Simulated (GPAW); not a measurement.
GPAW is run on KMg₆Nb (Amm2, 8 atoms in the cell), and the run fails. The aim is a self-consistent single point with DFT PBEsol, plane waves, GPAW PAW datasets PBEsol (made by gpaw-setup).

Input:

```python
from ase import Atoms
from ase.units import GPa
from gpaw import GPAW

atoms = Atoms(['K', 'Mg', 'Mg', 'Mg', 'Mg', 'Mg', 'Mg', 'Nb'],
              cell=[[4.580540, 0.000000, 0.000000],
                    [0.000000, 4.618020, 4.655005],
                    [0.000000, -4.618020, 4.655005]],
              scaled_positions=[[0.500000, 0.869920, 0.869920],
                                [0.500000, 0.370570, 0.881190],
                                [0.500000, 0.881190, 0.370570],
                                [0.000000, 0.157490, 0.595470],
                                [0.000000, 0.595470, 0.157490],
                                [0.000000, 0.595420, 0.595420],
                                [0.000000, 0.153870, 0.153870],
                                [0.500000, 0.376070, 0.376070]],
              pbc=True)

calc = GPAW(mode={'name': 'pw', 'ecut': 20},
            xc='PBEsol',
            kpts=(6, 4, 4),
            occupations={'name': 'marzari-vanderbilt', 'width': 0.2},
            nbands=-16,
            convergence={'density': 1e-05, 'energy': 1e-05},
            symmetry={'symmorphic': False, 'tolerance': 0.0005},
            maxiter=100,
            txt='-')

atoms.calc = calc

energy = atoms.get_potential_energy()
print('Energy (eV):', round(energy, 6))
forces = atoms.get_forces()
print('Forces (eV/Ang):')
print(forces.round(5))
stress = atoms.get_stress()
print('Stress (GPa, Voigt):', (stress / GPa).round(4))
```

Log, with long lists cut:

```
Input parameters:
  convergence: {density: 1e-05,
                energy: 1e-05}
  kpts: [6 4 4]
  maxiter: 100
  mode: {ecut: 20,
         name: pw}
  nbands: -16
  occupations: {name: marzari-vanderbilt,
                width: 0.2}
  symmetry: {symmorphic: False,
             tolerance: 0.0005}
  xc: PBEsol

species:
  K:
    name: Potassium
    Z: 19.0
   [... lines left out ...]
  Pulay-stress correction: 0.000000 eV/Ang^3 (de/decut=0.000000)

Occupation numbers: Marzari-Vanderbilt:
  width: 0.2000  # eV

Eigensolver

Densities:
  Coarse grid: 5*7*7 grid
  Fine grid: 10*14*14 grid
  Total Charge: 0.000000

Density mixing:
  Method: separate
  Backend: pulay
  Linear mixing parameter: 0.05
  old densities: 5
  Damping of long wavelength oscillations: 50

Hamiltonian:
  XC and Coulomb potentials evaluated on a 10*14*14 grid
  External potential:
    NoExternalPotential

XC parameters: PBEsol with 2 nearest neighbor stencil

Number of atoms: 8
Number of atomic orbitals: 66
Number of bands in calculation: 57
Number of valence electrons: 82
Bands to converge: occupied

Density initialized from atomic densities
  57 bands from LCAO basis set

Atomic positions and initial magnetic moments

Positions:
   0 K      2.290270    0.000000    8.098964    ( 0.0000,  0.0000,  0.0000)
   1 Mg     2.290270   -2.358053    5.826949    ( 0.0000,  0.0000,  0.0000)
   2 Mg     2.290270    2.358053    5.826949    ( 0.0000,  0.0000,  0.0000)
   3 Mg     0.000000   -2.022600    3.505033    ( 0.0000,  0.0000,  0.0000)
   4 Mg     0.000000    2.022600    3.505033    ( 0.0000,  0.0000,  0.0000)
   5 Mg     0.000000   -0.000000    5.543366    ( 0.0000,  0.0000,  0.0000)
   6 Mg     0.000000    0.000000    1.432531    ( 0.0000,  0.0000,  0.0000)
   7 Nb     2.290270   -0.000000    3.501215    ( 0.0000,  0.0000,  0.0000)

Unit cell:
           periodic     x           y           z      points  spacing
  1. axis:    yes    4.580540    0.000000    0.000000     5     0.9161
  2. axis:    yes    0.000000    4.618020    4.655005     7     0.9367
  3. axis:    yes    0.000000   -4.618020    4.655005     7     0.9367

  Lengths:   4.580540   6.557071   6.557071
  Angles:   89.542960  90.000000  90.000000

Effective grid spacing dv^(1/3) = 0.9298

Traceback (most recent call last):
   [... frames left out ...]
numpy.linalg.LinAlgError: Internal potrf return info = [40] for slices [0].
```

Problem. From the messages shown, name the fault and mend the input.

Solution. The fault is the plane-wave cutoff: `ecut` is read in eV, and 20 eV is far too low (a number of that size would suit hartree). It leaves fewer plane waves (43) than bands (57), so the bands can't be made orthonormal and the program stops. To fix it, give a sufficient cutoff in eV, such as 800.

An input that runs soundly differs in these lines (not the only fix; some lines may just follow from the change or write a value another way):
```diff
-calc = GPAW(mode={'name': 'pw', 'ecut': 20},
+calc = GPAW(mode={'name': 'pw', 'ecut': 800},
```

With that input, the run converged in 21 iterations: free energy E − TS (from the program's reference atoms) -20.9130 eV; Fermi level (on the code's own zero) 3.70 eV; pressure -1.18 GPa; largest force (vector length) 0.056 eV/Å (DFT PBEsol, plane waves, GPAW PAW datasets PBEsol (made by gpaw-setup)).

On the sound input: the starting cell comes from a database of computed structures (which also holds hypothetical and non-ambient phases and stackings), without a prior relaxation at this level. Spin polarisation is off.
